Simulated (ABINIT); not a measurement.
**σxx against uniaxial strain in rock-salt MgSe (space group 225): C11 (ABINIT, LDA)**

```yaml
crystal:
  lattice:
    - [0.00000, 2.69705, 2.69705]
    - [2.65659, 0.00000, 2.69705]
    - [2.65659, 2.69705, 0.00000]
  atoms:
    - { symbol: Mg, position: [0.00000, 0.00000, 0.00000] }
    - { symbol: Se, position: [0.50000, 0.50000, 0.50000] }
```

Computed with LDA (PW92), norm-conserving pseudopotentials (PseudoDojo nc-sr-04 LDA standard) (plane waves; ABINIT). Settings: pseudos = [Mg.upf, Se.upf]; ecut = 112 Ry; occopt = 3; tsmear = 0.00036749 Ha; ngkpt = 12 12 12; nshiftk = 1; shiftk = 0 0 0; potentials = PseudoDojo nc-sr-04 LDA standard; nband = 18; kptopt = 1; nstep = 50; toldfe = 1e-09 Ha. The cell above is the first row's. The rows stretch one cube axis (x) by the strain ε and hold the other two. Stress is positive in tension. In all rows fractional positions and the k mesh are held.

```csv
ε (%),σxx (GPa)
-1.5,?
-1.0,-1.43
-0.5,-0.69
0.0,0.01
0.5,0.67
1.0,1.29
1.5,1.87
2.0,2.42
```

Task: Fit σxx against ε with a parabola, and predict the withheld value at ε = -1.5.

Result: Least squares gives σxx = 0.009 + 1.3598·ε - 0.0776·ε². Residuals (row less fit): -0.002, 0.000, 0.001, 0.001, -0.001, -0.004, 0.002; standard error 0.003 (degrees of freedom: 4). The slope at ε = 0, 1.3598 GPa per cent, gives C11 ≈ 100 × 1.3598 = 136 GPa, for the static lattice. At the withheld row, σxx = 0.009 + 1.3598 × (-1.5) - 0.0776 × (-1.5)² = -2.205 GPa. The calculation gives -2.21 GPa, which the fit meets to the printed digits. The row lies outside the fitted rows, so this is an extrapolation.

Carrying the step between the two nearest rows on in a straight line would have given -2.17, off by 0.04; series whose last step already gives the withheld value aren't shown. The reference cell has the volume at which an earlier scan in this program and functional put its minimum by a fit. This is one of several polymorphs. The runs keep the symmetry of the cell, so they don't test it for distortions. The unstrained cell stands at a pressure of -0.01 GPa, and the constants belong to that pressure. By symmetry this strain leaves no force on the atoms; the largest in the rows is 0.000 eV/Å. Cutoffs and mesh are single choices, not tested for convergence of this quantity. Series with a scatter that would blur these digits, or in which a gap closes, are not shown. Strain series were run only where this level's volume lies within 10 % of a first guess from the measured size.
